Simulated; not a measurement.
**La3In: pressure series**

Base system: La3In in the Cu3Au type structure (space group Pm-3m, No. 221).

```xyz
4
Lattice="5.0746 0.0000 0.0000 0.0000 5.0746 0.0000 0.0000 0.0000 5.0746" Properties=species:S:1:pos:R:3 pbc="T T T"
La     2.5373     2.5373     0.0000
La     0.0000     2.5373     2.5373
La     2.5373     0.0000     2.5373
In     0.0000     0.0000     0.0000
```

Cell and atoms are relaxed at each pressure.

Method: r2SCAN/PAW, without spin-orbit coupling.

Notes on the quantities. enthalpy: H = E + PV relative to the base's energy.

```json
[
 {"case": "base", "density": "6.75 g/cm³", "shortest interatomic distance": "3.588 Å", "enthalpy": "–"},
 {"case": "pressure −2 GPa", "density": "6.38 g/cm³", "shortest interatomic distance": "3.658 Å", "enthalpy": "-0.42 eV/atom"},
 {"case": "pressure −1 GPa", "density": "6.57 g/cm³", "shortest interatomic distance": "3.621 Å", "enthalpy": "-0.21 eV/atom"},
 {"case": "pressure 0.9 GPa", "density": "6.91 g/cm³", "shortest interatomic distance": "3.562 Å", "enthalpy": "+0.18 eV/atom"},
 {"case": "pressure 2.1 GPa", "density": "7.09 g/cm³", "shortest interatomic distance": "3.530 Å", "enthalpy": "+0.42 eV/atom"},
 {"case": "pressure 4.5 GPa", "density": "7.44 g/cm³", "shortest interatomic distance": "3.475 Å", "enthalpy": "+0.87 eV/atom"},
 {"case": "pressure 9 GPa", "density": "7.98 g/cm³", "shortest interatomic distance": "3.394 Å", "enthalpy": "+1.67 eV/atom"},
 {"case": "pressure 15 GPa", "density": "8.58 g/cm³", "shortest interatomic distance": "3.313 Å", "enthalpy": "+2.67 eV/atom"},
 {"case": "pressure 22.5 GPa", "density": "9.22 g/cm³", "shortest interatomic distance": "3.234 Å", "enthalpy": "+3.83 eV/atom"},
 {"case": "pressure 30 GPa", "density": "9.78 g/cm³", "shortest interatomic distance": "3.172 Å", "enthalpy": "+4.92 eV/atom"}
]
```

Load acts through the strain it causes; cell and atoms are relaxed under it. Whether these cells are dynamically stable was not tested. No other phases were tried under pressure.
